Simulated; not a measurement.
# What tensor shear ε_xy = +1.14 % does to Rh

Start from Rh in the fcc (Cu type) structure (space group Fm-3m, No. 225; a = 3.832 Å; relaxed with 0.1 eV smearing). Axes: x, y, z lie along the cube axes.

Perturbation: tensor shear ε_xy = +1.14 % (engineering shear γ = 0.0228), atoms relaxed at fixed cell.

The values are results of PBE (PAW, no SOC), not measurements. Γ-centred 29×29×29 mesh, Fermi–Dirac width 0.1 eV.

| quantity | base | changed | shift |
|---|---|---|---|
| volume per atom | 14.07 Å³ | 14.07 Å³ | 0.00 Å³ |
| space group | Fm-3m (No. 225) | Immm (No. 71) | – |
| shortest interatomic distance | 2.710 Å | 2.679 Å | -0.031 Å |
| energy relative to the base (free energy F) | 0 meV/atom | +4.1 meV/atom | +4.1 meV/atom |
| pressure (mean of the normal stresses, compression positive) | 0.0 GPa | 0.2 GPa | +0.2 GPa |
| band gap | zero | zero | – |
| stress (xx, yy, zz, yz, xz, xy; compression positive) | – | (0.3, 0.3, 0.0, 0.0, 0.0, -4.1) GPa | – |

The cells carry an imposed strain or load. Whether these cells are dynamically stable was not tested. The final runs are not spin-polarised.
